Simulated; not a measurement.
# Alloy series in Fe

The reference is Fe in the bcc (W type) structure (space group Im-3m, No. 229; a = 2.832 Å; ferromagnetic).

The other end (x = 1) is Cr in the bcc (W type) structure (space group Im-3m, No. 229; non-magnetic): 11.55 Å³/atom, gap zero.

Cr replaces a fraction x of Fe; each row is one arrangement (x, atoms in the cell, starting space group or random), fully relaxed.

Method: PBE (PAW, no spin-orbit coupling).

Candidates:
(a) x(Cr) = 0.333, 3 atoms, P-3m1
(b) x(Cr) = 0.75, 4 atoms, Immm
(c) x(Cr) = 0.75, 4 atoms, P4/mmm
(d) x(Cr) = 0.5, 4 atoms, Imma

For the base:

The shortest interatomic distance comes out as 2.452 Å.

### Question
Order them by shortest interatomic distance, highest first.

### Answer
(c) x(Cr) = 0.75, 4 atoms, P4/mmm (2.449 Å), (a) x(Cr) = 0.333, 3 atoms, P-3m1 (2.434 Å), (b) x(Cr) = 0.75, 4 atoms, Immm (2.410 Å), (d) x(Cr) = 0.5, 4 atoms, Imma (2.345 Å)

The magnetic state is the one reached from the starting moments; the real material's order can differ, and small cells can't hold many antiferromagnetic ones. These are small ordered cells, not random alloys; other orderings at the same x differ. No phonon test of stability was made. Seeded moments were not kept for x(Cr) = 0.333, 3 atoms, P-3m1, Fe → Cr and x(Cr) = 0.75, 4 atoms, P4/mmm. Spin-polarised in the final run: CrFe2, base, Cr3Fe and CrFe; the other runs are not. Real Cr is antiferromagnetic at low temperature and ambient pressure, an order that this cell doesn't hold.
